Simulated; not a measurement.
**NbN: pressure series**

Start from NbN in the rock salt structure (space group Fm-3m, No. 225; a = 4.411 Å).

Cell and atoms are relaxed at each pressure.

Method: r2SCAN/PAW, without spin-orbit coupling.

| P (GPa) | V (Å³/atom) |
|---|---|
| -2.00 | 10.798 |
| -1.00 | 10.763 |
| 1.79 | 10.671 |
| 4.19 | 10.595 |
| 9.00 | 10.451 |
| 18.00 | 10.207 |
| 30.00 | 9.921 |
| 45.00 | 9.614 |
| 59.99 | 9.348 |

A third-order Birch–Murnaghan fit to these points gives V₀ = 10.73 Å³/atom, B₀ = 323 GPa and B₀′ = 4.3. At pressure 60 GPa the volume is 87.1 % of V₀.

Measured bulk modulus of NbN: 292 GPa (temperature not stated; as listed in arXiv:1102.4063); the computed value is for a static lattice, so the two differ by thermal effects too.

Load acts through the strain it causes; cell and atoms are relaxed under it. Stability against distortions was not tested. No other phases were tried under pressure. All final runs are without spin polarisation.
